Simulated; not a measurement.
A computed series for Cs2NaBiF6: response to strain

Consider Cs2NaBiF6 (space group Fm-3m, No. 225; a = 9.3522 Å). Axes: x, y, z lie along the cube axes.

Strains are applied to the cell and any free atomic positions relax; under biaxial strain the out-of-plane vector relaxes too; under stress the whole cell relaxes.

Levels (PAW, earlier PAW set): PBE (420 eV, without spin-orbit coupling); PBEsol (420 eV, no spin-orbit coupling).

The base cell above is that of PBE; each level relaxes its own structures.

Notes on the quantities. energy relative to the base: free energy F.

```json
[
 {"case": "biaxial strain −1.05 %, plane normal [110], relaxed out of plane", "energy relative to the base, PBE": "+0.8 meV/atom", "energy relative to the base, PBEsol": "+0.8 meV/atom"},
 {"case": "biaxial strain +3.55 %, plane normal [111], relaxed out of plane", "energy relative to the base, PBE": "+8.0 meV/atom", "energy relative to the base, PBEsol": "+8.2 meV/atom"},
 {"case": "isotropic strain +5.00 %", "energy relative to the base, PBE": "+33 meV/atom", "energy relative to the base, PBEsol": "___"},
 {"case": "uniaxial strain ε_xx = +4.33 %", "energy relative to the base, PBE": "+4.5 meV/atom", "energy relative to the base, PBEsol": "___"},
 {"case": "uniaxial strain ε_yy = +0.46 %", "energy relative to the base, PBE": "+0.1 meV/atom", "energy relative to the base, PBEsol": "___"},
 {"case": "tensor shear ε_xz = +0.94 %", "energy relative to the base, PBE": "+0.4 meV/atom", "energy relative to the base, PBEsol": "+0.3 meV/atom"},
 {"case": "uniaxial stress, 2 GPa compression along x", "energy relative to the base, PBE": "+4.6 meV/atom", "energy relative to the base, PBEsol": "+3.5 meV/atom"},
 {"case": "uniaxial stress, 8 GPa compression along z", "energy relative to the base, PBE": "+41 meV/atom", "energy relative to the base, PBEsol": "___"}
]
```

Question: Some entries are withheld; estimate them.

Answer: 
- isotropic strain +5.00 %, energy relative to the base, PBEsol: +36 meV/atom
- uniaxial strain ε_xx = +4.33 %, energy relative to the base, PBEsol: +5.3 meV/atom
- uniaxial strain ε_yy = +0.46 %, energy relative to the base, PBEsol: +0.1 meV/atom
- uniaxial stress, 8 GPa compression along z, energy relative to the base, PBEsol: +34 meV/atom

The two levels differ by at most about 7.0 meV/atom. They disagree on the order of uniaxial stress, 2 GPa compression along x and uniaxial strain ε_xx = +4.33 % and of 1 more pair.

Stability under load was not tested beyond the relaxation.
